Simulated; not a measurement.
Here is the system:

End structure of a constructed model of the (111) surface of fcc Ni, ferromagnetic, from a spin-polarised start, a pseudomorphic layer of V in the host's stacking (bottom of the slab: a bare face, its two planes held):

```yaml
crystal:
  lattice:
    - [2.48857, 0.00000, 0.00000]
    - [-1.24429, 2.15517, 0.00000]
    - [0.00000, 0.00000, 29.00000]
  atoms:
    - { symbol: Ni, position: [0.33333, 0.66667, 0.28160] }
    - { symbol: Ni, position: [0.66667, 0.33333, 0.35167] }
    - { symbol: Ni, position: [0.00000, 0.00000, 0.42165] }
    - { symbol: Ni, position: [0.33333, 0.66667, 0.49170] }
    - { symbol: Ni, position: [0.66667, 0.33333, 0.56177] }
    - { symbol: Ni, position: [0.00000, 0.00000, 0.63325] }
    - { symbol: V, position: [0.33333, 0.66667, 0.70534] }
```

Slab: 7 atoms, 12.7 Å thick at the start; k 17x17x1, smearing 0.1 eV, dipole-corrected; 2 atoms held, the rest relaxed; symmetry of the start imposed; spin-polarised, ending with about 3.3 μB a cell; orders that need a larger cell were not tried, no spin-orbit, no U. It is one candidate, not shown to be the stable structure of the face.

Estimate the work function of the top face that the program with PBE returns for this input.

5.38 eV
